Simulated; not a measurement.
The parent structure is Si in the diamond structure (space group Fd-3m, No. 227; a = 5.4443 Å).

The values are results of Kohn–Sham DFT with the r2SCAN functional, run with PAW and 500 eV plane waves, spin-orbit coupling left out, not measurements.

One change was made to it. Results:

The band gap changes from 0.78 eV to zero; the shortest interatomic distance decreases by 0.006 Å, from 2.357 Å to 2.351 Å; the density increases by 0.26 g/cm³, from 2.31 g/cm³ to 2.57 g/cm³.

Q: Which change produced these results?
A) Si → Al
B) Si → P
C) Si → Ir

A: B, Si → P. For comparison, the shortest interatomic distance in the other runs: Si → Al gives 2.610 Å; Si → Ir gives 2.392 Å.

Stability against distortions was not tested. As relaxed here, P, Al and Ir are hypothetical phases, not in the database extracts checked. The final runs are not spin-polarised.
